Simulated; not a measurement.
C interstitial in metastable 2H silicon carbide: one set of geometries, relaxed with PBE, evaluated (PAW, plane waves to 420 eV, 500 eV under r2SCAN) with PBE, r2SCAN.

Details: 96-site cell; 2×2×2 shifted k-points; start: void with 1C3Si nearest; charged states image-corrected; finite-size errors of tenths of an eV; flagged in the runs: a host whose relaxation on this sampling wasn't shown to rest, a strain field that reaches the edge of the cell. Under r2SCAN no spin-polarised start was tried for the neutral defect, so its formation energy is provisional and ε(+1/0) is left open.

```json
[
 {"quantity": "host gap (eV)", "PBE": "2.31", "r2SCAN": "2.68"},
 {"quantity": "ε(+2/+1) above the VBM (eV)", "PBE": "0.35", "r2SCAN": "0.38"},
 {"quantity": "ε(+1/0) above the VBM (eV)", "PBE": "1.15", "r2SCAN": "not settled"},
 {"quantity": "largest moment on one atom at charge +1 (μB)", "PBE": "0.12", "r2SCAN": "0.15"},
 {"quantity": "neutral formation energy against graphite (eV)", "PBE": "6.45", "r2SCAN": "6.60"}
]
```

PBE narrows the gap by 0.37 eV against r2SCAN, the highest level run, and puts ε(+2/+1), the only level settled with both, slightly lower above the valence-band maximum.

The program is a code for electronic structure.
